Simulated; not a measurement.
**SiGe (model structure, started from the MnP type, Pnma, No. 62, 8 atoms in the cell): properties by level of theory**

```tsv
level (code)	equilibrium volume per atom (Å³/atom)	formation enthalpy (eV/atom)
PBE	18.02	0.369
PBEsol	17.29	(withheld)
PBE-D3(BJ)	17.22	(withheld)
```

Question: Complete the blanks.

Answer: 
- PBEsol, formation enthalpy (eV/atom): 0.294
- PBE-D3(BJ), formation enthalpy (eV/atom): 0.303

Caveats: a distance lies near a switch of the dispersion term, which can move the cell (PBE-D3(BJ)). The program's density-functional and Hartree–Fock values are scalar-relativistic unless marked +SOC, with PAW data made under PBE.

Static lattice: no zero-point or thermal effects.

A model structure was made by putting elements into a prototype or built by hand; it is no filed structure, need not be a known phase, and can be a saddle point held by its symmetry.
